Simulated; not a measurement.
Consider a 16-atom cell of (Al,Si)(P,Si) started in the zinc blende structure, site fractions Al 0.500, Si 0.500, P 0.500, Si 0.500, short-range order 0.00 among the nearest mixed sites (0 is random, a negative value favours unlike neighbours), space group R3m at the end, an ordered arrangement that its symmetry holds. Its start:

```
CELL_PARAMETERS angstrom
      0.00000     5.50949     5.50949
      5.51731    -0.00782     5.51731
      5.50949     5.50949     0.00000
ATOMIC_POSITIONS crystal
  Si 0.00093 0.99655 0.00093
  Si 0.00093 0.99655 0.50159
  Si 0.99846 0.50463 0.99846
  Al 0.00009 0.50484 0.49754
  Si 0.50159 0.99655 0.00093
  Al 0.50013 0.99960 0.50013
  Al 0.49754 0.50484 0.00009
  Al 0.49754 0.50484 0.49754
  Si 0.12670 0.11989 0.12670
  Si 0.11774 0.11719 0.63254
  P  0.11868 0.63151 0.11868
  P  0.11868 0.63151 0.63113
  Si 0.63254 0.11719 0.11774
  Si 0.63254 0.11719 0.63254
  P  0.63113 0.63151 0.11868
  P  0.62480 0.62559 0.62480
```

The mixing enthalpy is taken against the end members in the zinc blende type, relaxed in the same cell and mesh.

All values below come from PBE (plane waves to 420 eV, PAW). Scalar-relativistic, without spin–orbit coupling; PBE gaps are too small against experiment. Its k-point mesh 4×4×4, Fermi–Dirac width 0.01 eV.

| end member | weight | volume per atom (Å³) | PBE gap (eV) |
|---|---|---|---|
| AlP | 0.500 | 20.91 | 1.63 |
| Si | 0.500 | 20.46 | 0.61 |

Problem. Predict the alloy's volume, bond lengths, mixing enthalpy and gap.

Solution. The volume per atom comes out as 20.95 Å³, the Si–Si bonds (within 1.22 times the sum of covalent radii) comes out as 2.376 Å on average, from 2.334 to 2.490 (10) and the Al–P bonds (within 1.22 times the sum of covalent radii) comes out as 2.408 Å on average, from 2.323 to 2.456 (10). The P–Si bonds (within 1.22 times the sum of covalent radii) is 2.355 Å on average, from 2.348 to 2.361 (6). The Al–Si bonds (within 1.22 times the sum of covalent radii) is 2.408 Å on average, from 2.387 to 2.429 (6). The mixing enthalpy per site of the first mixed sublattice comes out as 324 meV. The departure of the mean lattice parameter from Vegard's line is +0.4 % and the PBE gap over the mesh and listed points off it is closed or nearly so.
